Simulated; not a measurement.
Unnamed-code run on CdF2 (I4mm, 3 atoms in the cell): self-consistent single point.

Level of theory: PBEsol, default PAW files made with PBE (plane waves; the unnamed code).

The change in words: lattice scaled by 0.98; kpoints.mp_grid.grid: 8 8 8 → 10 10 10. Reference geometry:
```
CdF2
1.0
    0.00000     2.68691     2.68691
    2.68691     0.00000     2.68691
    2.68691     2.68691     0.00000
Cd F
1 2
Direct
  0.00930   0.00930   0.99070
  0.25000   0.25000   0.25000
  0.75000   0.75000   0.75000
```

Reference input (self-consistent single point, DFT, PBEsol, plane waves, default PAW files made with PBE): basis.ecutwfc = 420 eV; kpoints.mp_grid.grid = 8 8 8; hamiltonian.xc = pbesol; hamiltonian.pseudopotentials = {kind: paw} (the program's default PAW files); scf.occupations.method = fermi_dirac; scf.occupations.width = 0.02 eV. This run's input differs from it in these lines:

Unnamed-code input:
```diff
@@ -2,9 +2,9 @@
   lattice:
-    - [0.000000, 2.686915, 2.686915]
-    - [2.686915, 0.000000, 2.686915]
-    - [2.686915, 2.686915, 0.000000]
+    - [0.000000, 2.633177, 2.633177]
+    - [2.633177, 0.000000, 2.633177]
+    - [2.633177, 2.633177, 0.000000]
   atoms:
-    - { symbol: Cd, position_ang: [-0.000000, -0.000000, 0.049998] }
-    - { symbol: F, position_ang: [1.343457, 1.343457, 1.343457] }
-    - { symbol: F, position_ang: [4.030373, 4.030373, 4.030373] }
+    - { symbol: Cd, position_ang: [-0.000000, -0.000000, 0.048998] }
+    - { symbol: F, position_ang: [1.316588, 1.316588, 1.316588] }
+    - { symbol: F, position_ang: [3.949765, 3.949765, 3.949765] }
 basis:
@@ -13,3 +13,3 @@
   mp_grid:
-    grid: [8, 8, 8]
+    grid: [10, 10, 10]
 hamiltonian:
```

Output (repeated stretches shortened):

```
SCF iter   1: F=—  HF=-9785.812733 eV  |F-HF|=—  |Δ(HF+E_count)|=         —  Δρ=1.68e-2  dr2=6.57e-2  ethr=1.77e-3  ⟨swp⟩=5.2  Hψ=8893  notcnv=0
all-band conjugate gradients solve this SCF's bands
preconditioner: auto → none
SCF iter   2: F=—  HF=-9785.797325 eV  |F-HF|=—  |Δ(HF+E_count)|=   1.54e-2  Δρ=7.69e-3  dr2=1.19e-2  ethr=1.93e-4  ⟨swp⟩=2.0  Hψ=4692  notcnv=0
SCF iter   3: F=—  HF=-9785.793694 eV  |F-HF|=—  |Δ(HF+E_count)|=   3.63e-3  Δρ=8.70e-4  dr2=1.41e-4  ethr=3.49e-5  ⟨swp⟩=2.0  Hψ=3829  notcnv=0
SCF iter   4: F=—  HF=-9785.793717 eV  |F-HF|=—  |Δ(HF+E_count)|=   2.35e-5  Δρ=4.03e-4  dr2=2.05e-5  ethr=4.15e-7  ⟨swp⟩=2.3  Hψ=3258  notcnv=0
SCF iter   5: F=—  HF=-9785.793649 eV  |F-HF|=—  |Δ(HF+E_count)|=   6.80e-5  Δρ=1.64e-5  dr2=3.55e-8  ethr=6.04e-8  ⟨swp⟩=2.4  Hψ=3451  notcnv=0
SCF iter   6: F=-9785.793649 eV  HF=-9785.793649 eV  |F-HF|=6.78e-9  |Δ(HF+E_count)|=   1.30e-7  Δρ=3.98e-6  dr2=1.86e-9  ethr=1.04e-10  ⟨swp⟩=2.0  Hψ=7566  notcnv=0
SCF 1 converged in 6 iterations: F = -9785.793649 eV  dr2 = 1.86e-9
Free energy (F): -9785.793649 eV
Internal energy: -9785.793649 eV  (E = F + TS)
E sigma→0 (E₀):  -9785.793649 eV
Fermi energy:    9.019162 eV
--- Forces (eV/Å), atoms counted from 1 ---
  atom   1  Cd    -0.00000000     0.00000000    -0.34404606
  atom   2  F     -0.00000000     0.00000000     0.17196171
  atom   3  F      0.00000000    -0.00000000     0.17196171
--- Stress (GPa, compression-positive) ---
        8.636117       0.000000       0.000000
        0.000000       8.636117       0.000000
        0.000000       0.000000       8.479737
  P = ⅓ Tr σ = 8.5840 GPa (85.840 kbar)
  The stress holds the Pulay correction. Without it, at fixed plane waves, as pw.x and ABINIT print it: P = 7.8403 GPa
```

The run converged in 6 iterations. Against the reference run the free energy goes up by 21.1 meV/atom, the pressure goes from 0.76 to 8.58 GPa, the largest force goes from 0.250 to 0.344 eV/Å and the gap on the mesh goes from 2.961 to 3.178 eV.

The starting cell has typed, rounded lattice constants, without a prior relaxation at this level. Its lattice was rescaled by up to half a per cent. One atom was moved a little off its site on purpose. For this run, on top of that: lattice scaled by 0.98. With a pressure of about 9 GPa the cell is away from its equilibrium volume at this level. The unnamed code's pressure includes its estimate of the finite-basis (Pulay) stress. Without the estimate this run gives 7.84 GPa.
